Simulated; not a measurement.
Structure of liquid or glassy (it is in mid-quench) germanium telluride (Ge10Te40) (periodic cell): The frame is taken from the quench, at a set temperature of 833 K (mean kinetic temperature of the ramp that ends there 836 K), run with the CHGNet potential and a short-range wall. The volume is set by the preparation, not predicted. It is a model cell: composition and starting density were chosen by hand, and all elements were melted together. Levels lie close to the Fermi energy in this frame, and no moments were tried. The stretch lasted under a few ps.

```
GeTe4
1.0
   11.96218     0.00000     0.00000
    0.00000    11.96218     0.00000
    0.00000     0.00000    11.96218
Ge Te
10 40
Direct
  0.63780   0.83193   0.63515
  0.92272   0.73793   0.76075
  0.30819   0.23975   0.80256
  0.19995   0.64385   0.34784
  0.87460   0.11583   0.35000
  0.84404   0.41357   0.87682
  0.44193   0.33237   0.40454
  0.32173   0.49423   0.99104
  0.76790   0.48328   0.38950
  0.43910   0.06933   0.28897
  0.95624   0.89540   0.27820
  0.13768   0.39843   0.91305
  0.72725   0.43031   0.17253
  0.17888   0.02715   0.82296
  0.98643   0.43240   0.39334
  0.76844   0.64960   0.92428
  0.46033   0.86775   0.43034
  0.29206   0.07418   0.14334
  0.55095   0.86409   0.12797
  0.19948   0.84260   0.51632
  0.76380   0.25936   0.45987
  0.56508   0.12534   0.48185
  0.69548   0.08011   0.20935
  0.48422   0.68769   0.62654
  0.46794   0.06968   0.93981
  0.30873   0.74024   0.14782
  0.66668   0.94178   0.85080
  0.97738   0.67963   0.98562
  0.64713   0.26503   0.79543
  0.99527   0.40375   0.71396
  0.21487   0.70294   0.86690
  0.05983   0.15890   0.61448
  0.30341   0.39437   0.58676
  0.69178   0.57434   0.63647
  0.94315   0.74995   0.47981
  0.93169   0.55576   0.19899
  0.04351   0.01847   0.02549
  0.29320   0.32632   0.23372
  0.01991   0.24919   0.21910
  0.47741   0.40307   0.78052
  0.75250   0.89759   0.42427
  0.43721   0.69705   0.88869
  0.64910   0.70937   0.26879
  0.20183   0.60347   0.58322
  0.51161   0.38522   0.10760
  0.19551   0.06862   0.46590
  0.43859   0.60813   0.31542
  0.41471   0.06869   0.68416
  0.84143   0.95424   0.69641
  0.87013   0.21864   0.92564
```

All values below come from PBE-D3(BJ), scalar-relativistic without spin-orbit coupling, PAW (unnamed code default set, large-core Te) (plane waves to 420 eV). Sampling: one k-point at (1/4, 1/4, 1/4); Fermi-Dirac width 0.1 eV; no spin polarisation. One k-point is coarse where levels lie close to the Fermi energy, as here: forces can move by some tenths of an eV/Å on a denser mesh.

Question: What static pressure (without the ions' kinetic part) does the frame have on this sampling and cutoff?

Answer: 0.13 GPa

Question: What forces act on the atoms?

Answer: 
```csv
atom,Fx,Fy,Fz
Ge1,1.07,1.03,0.04
Ge2,-0.19,-0.09,-0.31
Ge3,-0.22,-0.13,0.18
Ge4,-0.37,0.14,0.24
Ge5,0.94,-0.78,-1.18
Ge6,-0.70,1.62,-0.73
Ge7,0.28,0.77,0.33
Ge8,0.60,0.83,0.20
Ge9,-0.84,0.34,0.61
Ge10,1.50,-0.90,0.82
Te11,0.13,-0.17,-0.42
Te12,-0.45,-0.49,-0.19
Te13,0.54,-0.29,-0.65
Te14,-0.16,-0.14,0.05
Te15,0.79,-0.82,0.22
Te16,-1.24,0.20,-0.79
Te17,-0.60,0.46,0.10
Te18,-1.30,-0.16,-1.48
Te19,-0.20,0.46,-0.36
Te20,0.42,-0.70,-0.39
Te21,-0.58,1.23,1.56
Te22,0.02,0.20,0.75
Te23,-0.17,-0.22,-0.32
Te24,-1.42,-1.50,0.04
Te25,-0.77,0.22,0.02
Te26,0.32,-0.30,-0.13
Te27,-0.19,-0.65,0.19
Te28,1.33,0.81,0.32
Te29,1.54,-0.57,0.17
Te30,0.07,0.64,-0.37
Te31,-0.87,0.41,-0.23
Te32,-0.55,0.20,0.68
Te33,0.31,-0.87,-0.18
Te34,0.10,0.55,-0.13
Te35,0.36,0.06,0.33
Te36,0.63,0.60,0.00
Te37,-0.01,0.41,0.13
Te38,-0.02,0.19,-0.23
Te39,-0.25,-0.16,0.24
Te40,-0.76,1.01,0.06
Te41,-0.19,0.01,-0.02
Te42,1.02,0.13,0.24
Te43,1.09,-0.07,-0.29
Te44,-0.35,0.01,0.16
Te45,-1.24,-0.40,0.03
Te46,0.52,0.46,-0.96
Te47,-0.93,-0.72,0.12
Te48,-0.05,-0.29,-0.12
Te49,0.88,0.16,0.34
Te50,0.13,-2.72,1.30
```
(forces in eV/Å)
